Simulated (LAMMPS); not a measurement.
Simulation of 360 Au atoms arriving one at a time, 3 ps apart with 0.2 eV each, on 1081 Å² of the (001) face of Ag (fcc) held at 250 K.

Level of theory: classical MD, pair style eam, the elements' _u3.eam files (universal-3 set of Foiles, Baskes and Daw), run in LAMMPS.

| Item | Result |
|---|---|
| crystalline share of the atoms inside the film | 1.0 |
| mean coordination inside the film | 11.9 |
| mean height of the film | 6.2 Å |
| rms roughness | 0.94 Å |
| share of arrivals that stuck | 360 of 360 |
| share of arrivals found below the old surface | 2 of 360 |
| substrate atoms found in the film | 2 |
| film grown | crystalline |
| cost | around 11 core-minutes (rough) |

Potential: the _u3.eam files of the LAMMPS distribution; the Cu file's header cites Foiles et al, Phys Rev B, 33, 7983 (1986).

Caution: growth rates of MD are many orders above those of real deposition.
